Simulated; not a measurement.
End structure of a 2x2 cell of the 1x1 (100) surface of bcc Ta, relaxed from a rattled start:

```
CELL_PARAMETERS angstrom
      6.63806     0.00000     0.00000
      0.00000     6.63806     0.00000
      0.00000     0.00000    26.00000
ATOMIC_POSITIONS crystal
  Ta 0.25000 0.25000 0.37984
  Ta 0.25000 0.75000 0.37984
  Ta 0.75000 0.25000 0.37984
  Ta 0.75000 0.75000 0.37984
  Ta 0.00000 0.00000 0.43504
  Ta 0.00000 0.50000 0.43504
  Ta 0.50000 0.00000 0.43504
  Ta 0.50000 0.50000 0.43504
  Ta 0.25011 0.24975 0.49997
  Ta 0.24987 0.74986 0.49997
  Ta 0.74995 0.24974 0.49998
  Ta 0.75011 0.74983 0.49996
  Ta 0.00007 0.99983 0.56495
  Ta 0.00007 0.49956 0.56490
  Ta 0.50009 0.99964 0.56493
  Ta 0.50006 0.49971 0.56485
  Ta 0.25056 0.24984 0.62015
  Ta 0.25016 0.74954 0.62013
  Ta 0.74984 0.24958 0.62016
  Ta 0.75009 0.74946 0.62014
```

Model: 20-atom slab, 6.3 Å thick at the start (thin: gaps and levels are the slab's own), 4x4x1 mesh, Fermi-Dirac 0.1 eV, dipole correction, 8 atoms held, the rest relaxed; no symmetry held; no spin, no spin-orbit, no U.

Problem. What work function of the top face does PBE give?

Solution. 3.76 eV
